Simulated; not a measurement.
CaTiO₃ (Pnma, No. 62), treated with PBEsol (PAW).

Run with plane-wave cutoff 520 eV, 6×6×6 k mesh, Fermi–Dirac smearing 0.01 eV, no spin polarisation, scalar-relativistic PAW data made under PBE.

Equation-of-state points:

```csv
V (Å³/atom),E − E_lowest (meV/atom),P (GPa)
10.573,10.98,8.28
10.793,2.65,3.92
11.013,0.00,0.00
11.233,2.47,-3.53
11.454,9.54,-6.71
```

Q: Estimate the bulk modulus from the pressures at 10.793 and 11.233 Å³/atom, and compare it with a fit to all energies.

A: B = −V dP/dV. Between V = 10.793 and 11.233 Å³/atom, dP/dV = (-3.53 − (3.92))/(11.233 − 10.793) = -16.9 GPa per Å³/atom; at the midpoint 11.013 Å³/atom this gives B ≈ 186 GPa. The third-order Birch–Murnaghan fit gives V0 = 11.013 Å³/atom, B0 = 186 GPa, B′ = 4.3, which lies within 1 % of that estimate.

Shape and atoms are relaxed at each volume.

Note: the relaxation could not lower the start's symmetry, so the cell can be a saddle point above a distorted one.

Static lattice: no zero-point or thermal effects.

The program is a first-principles code.
